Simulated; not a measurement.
A user runs the unnamed code on Ti2O (P-3m1, 3 atoms in the cell) and asks whether the run is sound. The aim is a self-consistent single point with DFT, LDA (PW92), plane waves, default PAW files made with PBE.

Cell that was meant: a = 2.9194 Å, b = 2.9194 Å, c = 4.7130 Å, α = 90.00°, β = 90.00°, γ = 120.00°.

Part of the input:

Unnamed-code input:
```yaml
    - { symbol: O, position: [0.00000000, 0.00000000, 0.00000000] }
basis:
  ecutwfc: 30.9 Ry
  ecutrho_ratio: 2
kpoints:
  mp_grid: { grid: [7, 7, 4] }
hamiltonian:
```

Output, abridged:

```
   [... lines left out ...]
PAW frozen core: O, regenerated for the run's functional, and the local potential with it
Initial density: superposition of atomic densities (neutral atoms: chi_scale 0, normalization atom), corrected by the library's trained network
Initial wavefunctions: pseudopotential atomic-orbital guess
Eigensolver: davidson
Functional: x = slater, c = lda
SCF iter   1: F=—  HF=-5459.178308 eV  |F-HF|=—  |Δ(HF+E_count)|=         —  Δρ=1.30e-2  dr2=5.50e-2  ethr=1.77e-3  ⟨swp⟩=4.3  Hψ=2020  notcnv=0
all-band conjugate gradients solve this SCF's bands
preconditioner: auto → none
SCF iter   2: F=—  HF=-5459.169705 eV  |F-HF|=—  |Δ(HF+E_count)|=   8.60e-3  S|Δr|=    0.00e0  Δρ=6.43e-3  dr2=1.80e-2  ethr=1.83e-4  ⟨swp⟩=2.0  Hψ=862  notcnv=0
   [... lines left out ...]
SCF iter   4: F=—  HF=-5459.165751 eV  |F-HF|=—  |Δ(HF+E_count)|=   2.10e-4  S|Δr|=    0.00e0  Δρ=3.66e-4  dr2=6.40e-5  ethr=2.59e-6  ⟨swp⟩=2.0  Hψ=880  notcnv=0
SCF iter   5: F=—  HF=-5459.165733 eV  |F-HF|=—  |Δ(HF+E_count)|=   1.85e-5  S|Δr|=    0.00e0  Δρ=1.22e-4  dr2=5.37e-6  ethr=2.13e-7  ⟨swp⟩=2.0  Hψ=829  notcnv=0
SCF iter   6: F=-5459.165732 eV  HF=-5459.165732 eV  |F-HF|=8.02e-8  |Δ(HF+E_count)|=   9.45e-7  S|Δr|=    0.00e0  Δρ=2.21e-5  dr2=7.66e-8  ethr=3.33e-10  ⟨swp⟩=3.2  Hψ=2223  notcnv=0
SCF 1 converged in 6 iterations: F = -5459.165732 eV  dr2 = 7.66e-8
Stability not checked (fill_not_monotonic)
Free energy (F): -5459.165732 eV
Internal energy: -5459.163852 eV  (E = F + TS)
E sigma→0 (E₀):  -5459.165262 eV
Entropy (-TS):   -0.001879 eV (-0.626 meV/atom)
Fermi energy:    15.829064 eV
--- Forces (eV/Å), atoms counted from 1 ---
  atom   1  Ti    -0.00000000     0.00000000    -1.49753521
  atom   2  Ti     0.00000000    -0.00000000     1.49753521
  atom   3  O      0.00000000     0.00000000     0.00000000
--- Stress (GPa, compression-positive) ---
   [... lines left out ...]
  P = ⅓ Tr σ = -1.3935 GPa (-13.935 kbar)
  The stress holds the Pulay correction, which leaves out the density cutoff's part. Without it, at fixed plane waves, as pw.x and ABINIT print it …
   [... lines left out ...]
```

Problem. Can these results be used? Check the input.

Solution. The run is not sound. The fault is a density cutoff or grid that is too coarse. The charge density holds wave vectors up to twice those of the orbitals (four times the energy cutoff), and augmentation charges need more still. To fix it, restore the density cutoff. The run converged in 6 iterations without an error; against the sound input the free energy falls by 2.0 meV/atom, the pressure goes from -1.70 to -1.39 GPa and the largest force moves little (1.497 to 1.498 eV/Å). The full log also holds (shortened here): “WARN basis.ecutrho_ratio = 2 (ecutrho = 840.8318350010292 eV) is below the records' recommended cutoff”. At a fixed set of plane waves, without the program's Pulay estimate, the pressure is -1.88 GPa against -2.19 GPa.

An input that runs soundly differs in these lines (not the only fix; some lines may just follow from the change or write a value another way):
```diff
-  ecutrho_ratio: 2
```

With that input, the run converged in 6 iterations: free energy E − TS (on the zero of these files) -5459.1598 eV; Fermi level (on the code's own zero) 15.83 eV; pressure -1.70 GPa; largest force (vector length) 1.497 eV/Å (DFT, LDA (PW92), plane waves, default PAW files made with PBE).

On the sound input: the starting cell comes from a database of published, mostly measured structures (it also holds non-ambient and calculated ones), without a prior relaxation at this level. Spin polarisation is off, so a magnetic state, if there is one, cannot be reached. Forces in this geometry exceed 1 eV/Å. The unnamed code's pressure includes its estimate of the finite-basis (Pulay) stress. Without a gap this mesh is coarse (it stands for a supercell whose shortest vector is 19 Å).
